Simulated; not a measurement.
Start of a relaxation of rock salt SrO, (110) cell, strained to BaO (held in plane at the lattice of BaO):

```
CELL_PARAMETERS angstrom
      3.94120     0.00000     0.00000
      0.00000     5.57372     0.00000
      0.00000     0.00000     3.45154
ATOMIC_POSITIONS crystal
  Sr 0.00000 0.00000 0.00000
  O  0.00000 0.50000 0.00000
  Sr 0.50000 0.50000 0.50000
  O  0.50000 0.00000 0.50000
```

All values below come from PBE (plane waves to 420 eV, PAW). No spin–orbit coupling. Its k-point mesh 8×6×9, Fermi–Dirac width 0.01 eV.

Held fixed: cell quantities a, b, angles; free forces relaxed under 0.01 eV/Å.

What does it relax into, and how much energy is released?

The energy falls by 0.028 eV, and the end has space group Immm, which the start had and the run cannot lower.

```
CELL_PARAMETERS angstrom
      3.94120     0.00000     0.00000
      0.00000     5.57372     0.00000
      0.00000     0.00000     3.55143
ATOMIC_POSITIONS crystal
  Sr 0.00000 0.00000 0.00000
  O  0.00000 0.50000 0.00000
  Sr 0.50000 0.50000 0.50000
  O  0.50000 0.00000 0.50000
```
